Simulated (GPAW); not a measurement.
Input and output of a self-consistent single point for Sr₂Sb (I4/mmm, 6 atoms in the cell) (GPAW).

Computed with LDA (Perdew-Wang 92), GPAW PAW datasets LDA (gpaw-data 1.0.1) (plane waves; GPAW).

```xyz
6
Lattice="-2.5296 2.5296 8.9255 2.5296 -2.5296 8.9255 2.5296 2.5296 -8.9255" Properties=species:S:1:pos:R:3 pbc="T T T"
Sr     2.5296     0.0000     0.0000
Sr     0.0000     2.5296     0.0000
Sr     0.0000     0.0000     5.7464
Sr     0.0000     0.0000    12.1046
Sb     0.0000     0.0000     2.4040
Sb     0.0000     0.0000    15.4470
```

Reference input (self-consistent single point, DFT PBEsol, plane waves, GPAW PAW datasets PBEsol (made by gpaw-setup)): mode = pw; ecut = 600 eV; xc = PBEsol; kpts = 4 4 4; mesh shift (steps) = 0 0 0; occupations.name = fermi-dirac; occupations.width = 0.1 eV; nbands = -14; symmetry.symmorphic = false; symmetry.tolerance = 0.0005; maxiter = 100. This run's input differs from it in these lines:

```diff
@@ -17,3 +17,3 @@
 calc = GPAW(mode=PW(600),
-            xc='PBEsol',
+            xc='LDA',
             kpts={'size': (4, 4, 4), 'gamma': True},
```

Its files differ too (potentials: GPAW PAW datasets LDA (gpaw-data 1.0.1)).

Output, abridged:

```
     iter     time        total  log10-change:
                         energy   eigst   dens
iter:   1 --:--:--   -23.783117
iter:   2 --:--:--   -23.901020   -0.44  -1.31
iter:   3 --:--:--   -23.477257   -1.01  -1.35
iter:   4 --:--:--   -23.490848   -1.56  -1.62
iter:   5 --:--:--   -23.561969   -1.93  -1.73
iter:   6 --:--:--   -23.506996   -3.07  -1.80
iter:   7 --:--:--   -23.422842   -2.65  -1.87
iter:   8 --:--:--   -23.427433   -3.53  -2.35
iter:   9 --:--:--   -23.425873c  -4.76  -2.78
iter:  10 --:--:--   -23.424663c  -4.30  -2.96
iter:  11 --:--:--   -23.424614c  -5.58  -3.61
iter:  12 --:--:--   -23.424614c  -6.44  -3.67
iter:  13 --:--:--   -23.424601c  -6.64  -3.69
iter:  14 --:--:--   -23.424598c  -6.56  -3.77
iter:  15 --:--:--   -23.424591c  -6.71  -3.81
iter:  16 --:--:--   -23.424562c  -7.14  -3.82
iter:  17 --:--:--   -23.424585c  -7.24  -3.91
iter:  18 --:--:--   -23.424597c  -7.31  -4.24c
iter:  19 --:--:--   -23.424596c  -7.80c -4.61c
Converged after 19 iterations.

Dipole moment: (-0.000000, -0.000000, -0.000000) |e|*Ang

Energy contributions relative to reference atoms: (reference = -697851.812866)

Kinetic:        -10.081495
Potential:      +15.779497
External:        +0.000000
XC:             -28.776723
Entropy (-ST):   -0.067442
Local:           -0.312155
SIC:             +0.000000
--------------------------
Free energy:    -23.458317
Extrapolated:   -23.424596

Showing only first 2 kpts
 Kpt  Band  Eigenvalues  Occupancy
  0    33      4.10187    1.99998
  0    34      4.10187    1.99998
  0    35      5.67974    0.02647
  0    36      5.98106    0.00132

  1    33      3.54146    2.00000
  1    34      4.73016    1.98885
  1    35      5.87939    0.00364
  1    36      6.06906    0.00055

Fermi level: 5.24858

Gap: 0.151 eV
Transition (v -> c):
   [... lines left out ...]
Direct gap: 0.342 eV
   [... lines left out ...]
  0 Sr    0.00000   -0.00000   -0.00000
  1 Sr   -0.00000    0.00000    0.00000
  2 Sr    0.00000    0.00000   -0.02749
  3 Sr    0.00000    0.00000    0.02749
  4 Sb    0.00000   -0.00000   -0.08201
  5 Sb   -0.00000    0.00000    0.08201

Stress tensor:
     0.015235    -0.000000    -0.000000
    -0.000000     0.015235     0.000000
    -0.000000     0.000000     0.017799
Stress (GPa, Voigt): [ 2.441   2.441   2.8517  0.     -0.     -0.    ]
```

The run converged in 19 iterations. GPAW prints stress with tension positive. Against the reference run the pressure goes from -1.35 to -2.58 GPa and the largest force goes from 0.068 to 0.082 eV/Å.

The starting cell comes from a database of computed structures (which also holds hypothetical and non-ambient phases and stackings), without a prior relaxation at this level. Its lattice was rescaled by a random factor within 2.5 % of one. Spin-orbit coupling is off. The run gives no clean gap (levels at the Fermi energy touch, overlap or are partly filled at this smearing), which alone does not show that the compound is a metal. The log's line on a gap gives a spacing of levels on this mesh, which the program prints for metals too.

Cost on one core of a shared machine: roughly 3 min.
